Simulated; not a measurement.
A periodic model of amorphous Si24O51In2:

```xyz
77
Lattice="10.4404 0.0000 0.0000 0.0000 10.4404 0.0000 0.0000 0.0000 10.4404" Properties=species:S:1:pos:R:3 pbc="T T T"
Si     2.0305     9.8483     6.1258
Si     1.8645     5.0173    10.0752
Si     0.0936     8.4139     8.1685
Si     7.8223     6.2487     1.1021
Si     9.7050     3.5739     6.9271
Si     5.2076     2.9316     5.2997
Si     0.1131     1.2973     5.2265
Si     6.5197     3.6447     2.4286
Si     4.9150     0.3596     6.8072
Si     5.4325     7.8455     0.8565
Si     1.3961     5.7932     7.2681
Si     9.1325     2.0892     1.7556
Si     3.6156    10.2214     1.0066
Si     6.5245     6.6818     9.0224
Si     3.7429     2.9565     1.1090
Si    10.3293     2.6656     9.6342
Si     7.5897     9.0235     7.3942
Si     1.9893     8.8827     3.1555
Si     0.3619     7.3740     0.8057
Si     7.1114     7.3532     4.6969
Si     6.9789     4.9741     6.5704
Si     4.3527     6.8988     3.3880
Si     1.2867     3.0096     3.1512
Si     2.8798     4.7734     4.9162
O      2.7951    10.0932     2.4381
O      1.4830     9.1917     7.5898
O      3.6662     9.7908     6.2286
O      1.1095     1.6211     3.9705
O      4.6248     6.7902     1.7960
O      9.2270     9.3018     7.6832
O      9.7297     2.6648     5.5845
O      9.3792     0.5064     1.9715
O      8.4917     4.6330     7.0306
O      0.4752     4.1862     9.8967
O      6.1742     5.8602     7.6787
O      2.7972     9.5579    10.2396
O      0.6981     8.3795     2.1693
O      9.6670     2.5337     8.1559
O      2.9403     7.6597     3.5198
O      5.5866     7.6586     4.1390
O      4.2181     1.1675     8.0201
O      5.8505     3.3773     3.8834
O      9.4686     0.1336     5.0026
O      8.2709     7.6994     3.6146
O     10.3411     3.1119     2.2952
O      1.5562     6.2573     0.6937
O      3.6517     3.4445     5.4927
O      7.4456     5.7486    10.0146
O      7.3475     8.0252     8.6425
O      1.5201     4.3260     4.1125
O      1.0557     1.5889     9.8602
O      2.2511     5.7211     8.6513
O      0.2555     6.9799     7.3807
O      5.2631     1.3159     5.5163
O      5.1896     7.2538     9.7858
O      0.1593     8.1910     9.8098
O      7.1008     5.7906     5.1639
O      2.4566     5.9160     6.0258
O      2.7003     2.9128     2.3495
O      4.0360     5.4339     3.9753
O      1.4647     9.2778     4.6812
O      6.1447     3.6002     6.4441
O      5.0401     9.4003     1.1589
O      9.0590     2.4067     0.1659
O      6.3574    10.1325     7.3203
O      3.8772     1.3776     0.6311
O      5.2643     3.4674     1.3897
O      7.6748     2.5106     2.3492
O      7.2585     5.1089     2.1507
O      7.0224     7.6892     1.2338
O      1.3038     0.8780     6.3463
O      7.4487     8.2831     5.9738
O      3.0981     4.0220     0.0387
O      0.6579     4.3899     6.9843
O      9.4153     6.6073     1.1982
In     2.4783     0.6116     8.8797
In     9.0975     9.5013     3.3185
```

Calculation: PBE, scalar-relativistic without spin-orbit coupling (plane waves to 420 eV, PAW).

The cell was made by melting and quenching with the CHGNet potential and then relaxed with DFT. O atoms were pushed apart under 1.9 Å during the dynamics, to hinder bonds among them. The hot cell started wider than the set density and was brought back towards it in steps. It is the lowest in DFT energy of 2 quenches. It is a model cell: composition and starting density were chosen by hand, and all elements were melted together. No dispersion term was used. Its density started from a set value of 2.47 and ended at 2.51 g/cm³. The quench (nominally 320 K/ps over its main leg) was far faster than any real one, so the model tends to hold more defects than a real film. One small periodic cell is one sample of the glass; other quenches scatter about these values. The volume was free in the relaxation, at fixed shape. Stress components on the final sampling reach 2.3 GPa.

Bonds are counted up to Si-Si 2.60 Å, Si-O 1.90 Å, Si-In 2.78 Å, O-O 1.58 Å, O-In 2.50 Å, In-In 3.12 Å. Two cations that share two anions don't count as bonded, nor two that share one unless they lie closer than Si-Si 2.38 Å, Si-In 2.71 Å, In-In 3.04 Å.

### Question
Give the coordination numbers, mean bond lengths and angles.

### Answer

```json
{
 "Mean coordination of Si by anions": "4.00 (24 with 4)",
 "Mean coordination of O": "2.02 (50 with 2, 1 with 3)",
 "Mean coordination of In by anions": "3.50 (1 with 3, 1 with 4)",
 "Mean Si-O bond": "1.639 Å (spread 0.024 Å, 96 counted)",
 "Mean O-In bond": "2.079 Å (spread 0.162 Å, 7 counted)",
 "Bond angle at Si": "mean 109.4°, spread 5.0°",
 "Bond angle at O": "mean 136.5°, spread 14.3°",
 "Bond angle at In": "mean 111.3°, spread 17.6°"
}
```

### Question
Which atoms depart from the most common coordination of their element?

### Answer
O26 has 3 (Si3 1.69 Å, Si1 1.70 Å, In76 2.47 Å); For In there is no most common value, as its two atoms differ: In76 has 4, and In77 has 3 (O32 2.00 Å, O44 2.00 Å, O43 2.03 Å; O37 at 2.60 Å just beyond).

### Question
List the pairs of like atoms that count as bonded by the rules above.

### Answer
There are none by these rules.

### Question
What Bader charges do the atoms carry, from a run on the zone centre alone?

### Answer
Means (range): Si +3.28 e (+3.25 to +3.30), O -1.62 e (-1.67 to -1.40), In +1.88 e (+1.88 to +1.88).
| atom | charge (e) |
|---|---|
| Si1 | +3.25 |
| Si2 | +3.28 |
| Si3 | +3.26 |
| Si4 | +3.28 |
| Si5 | +3.30 |
| Si6 | +3.29 |
| Si7 | +3.26 |
| Si8 | +3.29 |
| Si9 | +3.26 |
| Si10 | +3.27 |
| Si11 | +3.28 |
| Si12 | +3.27 |
| Si13 | +3.26 |
| Si14 | +3.28 |
| Si15 | +3.29 |
| Si16 | +3.28 |
| Si17 | +3.29 |
| Si18 | +3.28 |
| Si19 | +3.27 |
| Si20 | +3.28 |
| Si21 | +3.29 |
| Si22 | +3.29 |
| Si23 | +3.28 |
| Si24 | +3.27 |
| O25 | -1.64 |
| O26 | -1.60 |
| O27 | -1.63 |
| O28 | -1.65 |
| O29 | -1.65 |
| O30 | -1.62 |
| O31 | -1.64 |
| O32 | -1.43 |
| O33 | -1.65 |
| O34 | -1.65 |
| O35 | -1.64 |
| O36 | -1.46 |
| O37 | -1.61 |
| O38 | -1.65 |
| O39 | -1.65 |
| O40 | -1.65 |
| O41 | -1.41 |
| O42 | -1.65 |
| O43 | -1.45 |
| O44 | -1.40 |
| O45 | -1.64 |
| O46 | -1.63 |
| O47 | -1.64 |
| O48 | -1.64 |
| O49 | -1.66 |
| O50 | -1.64 |
| O51 | -1.45 |
| O52 | -1.64 |
| O53 | -1.64 |
| O54 | -1.64 |
| O55 | -1.63 |
| O56 | -1.63 |
| O57 | -1.65 |
| O58 | -1.63 |
| O59 | -1.66 |
| O60 | -1.65 |
| O61 | -1.64 |
| O62 | -1.64 |
| O63 | -1.64 |
| O64 | -1.63 |
| O65 | -1.63 |
| O66 | -1.64 |
| O67 | -1.64 |
| O68 | -1.65 |
| O69 | -1.64 |
| O70 | -1.64 |
| O71 | -1.63 |
| O72 | -1.67 |
| O73 | -1.64 |
| O74 | -1.66 |
| O75 | -1.64 |
| In76 | +1.88 |
| In77 | +1.88 |
